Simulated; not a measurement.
The parent structure is Pb in the fcc (Cu type) structure (space group Fm-3m, No. 225; a = 5.040 Å; relaxed with 0.1 eV smearing). Axes: x, y, z lie along the cube axes.

Calculations: PBE (PAW, scalar-relativistic without spin-orbit coupling).

Perturbation: a pure shear with ε_xy = ε_yx = 0.0114, atoms relaxed at fixed cell.

**Question.** Predict the stress tensor and what it implies for the stiffness.

**Answer.** Stress of the strained cell less that of the base (GPa, compression positive):
```
    0.0    -0.4     0.0
   -0.4     0.0     0.0
    0.0     0.0     0.0
```

Then −Δσ/γ with γ = 2ε = 0.0228 gives relaxed-ion elastic constants: C66 ≈ 16 GPa.

Stability against distortions was not tested.
